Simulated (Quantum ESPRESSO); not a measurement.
Output of a Quantum ESPRESSO run (abridged):

```
     Message from routine setup:
     using ibrav=0 with symmetry is DISCOURAGED, use correct ibrav instead
     G-vector sticks info
     --------------------
     sticks:   dense  smooth     PW     G-vecs:    dense   smooth      PW
     Sum         749     749    225                15515    15515    2553

     bravais-lattice index     =            0
     lattice parameter (alat)  =       4.8599  a.u.
     unit-cell volume          =     114.7844 (a.u.)^3
     number of atoms/cell      =            2
     number of atomic types    =            2
     number of electrons       =        21.00
     number of Kohn-Sham states=           15
     kinetic-energy cutoff     =     100.0000  Ry
     charge density cutoff     =     400.0000  Ry
     scf convergence threshold =      1.0E-10
     mixing beta               =       0.3000
     number of iterations used =            8  plain     mixing
     Exchange-correlation= PBESOL
                           (   1   4  10   8   0   0   0)

     crystal axes: (cart. coord. in units of alat)
               a(1) = (   1.000000   0.000000   0.000000 )
               a(2) = (   0.000000   1.000000   0.000000 )
               a(3) = (   0.000000   0.000000   1.000000 )

     reciprocal axes: (cart. coord. in units 2 pi/alat)
               b(1) = (  1.000000  0.000000  0.000000 )
               b(2) = (  0.000000  1.000000  0.000000 )
               b(3) = (  0.000000  0.000000  1.000000 )

     ./Be.upf
     Pseudo is Norm-conserving, Zval =  4.0
     Using radial grid of 1358 points,  4 beta functions with:

     ./Co.upf
     Pseudo is Norm-conserving + core correction, Zval = 17.0
     Using radial grid of 1388 points,  6 beta functions with:

     atomic species   valence    mass     pseudopotential
     Be                4.00     9.01220     Be( 1.00)
     Co               17.00    58.93320     Co( 1.00)

     Starting magnetic structure
     atomic species   magnetization
     Be              0.000
     Co              0.176

     48 Sym. Ops., with inversion, found

   Cartesian axes

     site n.     atom                  positions (alat units)
         1        Be     tau(   1) = (   0.0000000   0.0000000   0.0000000  )
         2        Co     tau(   2) = (   0.5000000   0.5000000   0.5000000  )

     number of k points=    35  Fermi-Dirac smearing, width (Ry)=  0.0073
                       cart. coord. in units 2pi/alat
        k(    1) = (   0.0000000   0.0000000   0.0000000), wk =   0.0013717
        k(    2) = (   0.0000000   0.0000000   0.1111111), wk =   0.0082305
        k(    3) = (   0.0000000   0.0000000   0.2222222), wk =   0.0082305
   [... 32 lines left out ...]

     Dense  grid:    15515 G-vectors     FFT dimensions: (  32,  32,  32)

     Initial potential from superposition of free atoms

     starting charge      20.9995, renormalised to      21.0000

     Self-consistent Calculation

     iteration #  1     ecut=   100.00 Ry     beta= 0.30
     Davidson diagonalization with overlap
     ethr =  1.00E-02,  avg # of iterations =  3.9

     Threshold (ethr) on eigenvalues was too large:
     Diagonalizing with lowered threshold

     Davidson diagonalization with overlap
     ethr =  5.22E-04,  avg # of iterations =  1.3

     total energy              =    -333.41998395 Ry
     estimated scf accuracy    <       0.11226497 Ry

     total magnetization       =     1.42 Bohr mag/cell
     absolute magnetization    =     1.60 Bohr mag/cell

     iteration #  2     ecut=   100.00 Ry     beta= 0.30
     Davidson diagonalization with overlap
     ethr =  5.35E-04,  avg # of iterations =  1.3

     total energy              =    -333.44040183 Ry
     estimated scf accuracy    <       0.07414093 Ry

     total magnetization       =     1.04 Bohr mag/cell
     absolute magnetization    =     1.28 Bohr mag/cell

     iteration #  3     ecut=   100.00 Ry     beta= 0.30
     Davidson diagonalization with overlap
     ethr =  3.53E-04,  avg # of iterations =  1.0

     total energy              =    -333.45832381 Ry
     estimated scf accuracy    <       0.04267171 Ry

     total magnetization       =     0.96 Bohr mag/cell
     absolute magnetization    =     1.21 Bohr mag/cell

   [... 14 blocks of this kind left out ...]

     iteration # 18     ecut=   100.00 Ry     beta= 0.30
     Davidson diagonalization with overlap
     ethr =  5.78E-12,  avg # of iterations =  2.0

     total energy              =    -333.47221378 Ry
     estimated scf accuracy    <          2.1E-09 Ry

     total magnetization       =     0.33 Bohr mag/cell
     absolute magnetization    =     0.37 Bohr mag/cell

     iteration # 19     ecut=   100.00 Ry     beta= 0.30
     Davidson diagonalization with overlap
     ethr =  5.78E-12,  avg # of iterations =  2.0

     Magnetic moment per site  (integrated on atomic sphere of radius R)
     atom   1 (R=0.357)  charge=  3.1801  magn= -0.0125
     atom   2 (R=0.357)  charge= 15.1013  magn=  0.3363

     End of self-consistent calculation

 ------ SPIN UP ------------

          k = 0.0000 0.0000 0.0000 (  1935 PWs)   bands (ev):

   -82.0321 -78.7799 -42.1514 -42.1514 -42.1514   5.8655  12.6877  12.6877
    15.4222  15.4222  15.4222  23.4577  23.4577  23.4577  31.1167

          k = 0.0000 0.0000 0.1111 (  1931 PWs)   bands (ev):

   -82.0319 -78.7785 -42.1668 -42.1501 -42.1501   6.1209  12.7168  12.7444
    15.2442  15.2442  15.4342  22.1660  23.8836  23.8836  31.1258

   [... 33 blocks of this kind left out ...]

 ------ SPIN DOWN ----------

          k = 0.0000 0.0000 0.0000 (  1935 PWs)   bands (ev):

   -82.0419 -78.4492 -41.8015 -41.8015 -41.8015   5.8745  12.9074  12.9074
    15.8282  15.8282  15.8282  23.4520  23.4520  23.4520  31.1666

          k = 0.0000 0.0000 0.1111 (  1931 PWs)   bands (ev):

   -82.0417 -78.4478 -41.8170 -41.8001 -41.8001   6.1298  12.9289  12.9660
    15.6395  15.6395  15.8407  22.1864  23.8870  23.8870  31.1691

   [... 33 blocks of this kind left out ...]

     the Fermi energy is    15.6253 ev

!    total energy              =    -333.47221378 Ry
     estimated scf accuracy    <          2.5E-11 Ry
     smearing contrib. (-TS)   =      -0.00468665 Ry
     internal energy E=F+TS    =    -333.46752713 Ry

     The total energy is F=E-TS. E is the sum of the following terms:
     one-electron contribution =    -161.66142042 Ry
     hartree contribution      =      89.19210181 Ry
     xc contribution           =     -60.49235667 Ry
     ewald contribution        =    -200.50585184 Ry

     total magnetization       =     0.33 Bohr mag/cell
     absolute magnetization    =     0.37 Bohr mag/cell

     convergence has been achieved in  19 iterations

     Forces acting on atoms (cartesian axes, Ry/au):

     atom    1 type  1   force =     0.00000000    0.00000000    0.00000000
     atom    2 type  2   force =     0.00000000    0.00000000    0.00000000

     Total force =     0.000000     Total SCF correction =     0.000000

          total   stress  (Ry/bohr**3)                   (kbar)     P=       -9.19
  -0.00006248   0.00000000   0.00000000           -9.19        0.00        0.00
   0.00000000  -0.00006248   0.00000000            0.00       -9.19        0.00
   0.00000000   0.00000000  -0.00006248            0.00        0.00       -9.19

   JOB DONE.
```

**Question.** Write an input that gives this output.

**Answer.** Other spellings and defaults could give the same log, and not every line can be read from it. The input that was run (DFT, PBEsol, plane waves, PseudoDojo standard norm-conserving (PBESOL) pseudopotentials):

```fortran
&control
  calculation = 'scf'
  prefix = 'beco'
  outdir = './tmp/'
  pseudo_dir = './'
  tprnfor = .true.
  tstress = .true.
/
&system
  ibrav = 0
  celldm(1) = 4.8599031610
  nat = 2
  ntyp = 2
  ecutwfc = 100
  occupations = 'smearing'
  smearing = 'fd'
  degauss = 0.0073499
  nspin = 2
  starting_magnetization(2) = 0.176
/
&electrons
  conv_thr = 1.0d-10
  mixing_beta = 0.3
/
ATOMIC_SPECIES
Be     9.0122  Be.upf
Co    58.9332  Co.upf
CELL_PARAMETERS alat
   1.0000000000     0.0000000000     0.0000000000
   0.0000000000     1.0000000000     0.0000000000
   0.0000000000     0.0000000000     1.0000000000
ATOMIC_POSITIONS angstrom
Be    0.0000000000    0.0000000000    0.0000000000
Co    1.2858750000    1.2858750000    1.2858750000
K_POINTS automatic
9 9 9  0 0 0
```

The starting cell comes from a database of computed structures (which also holds hypothetical and non-ambient phases and stackings), without a prior relaxation at this level. The moments shrank to a small part of their start, a low-spin state that need not be the lowest.
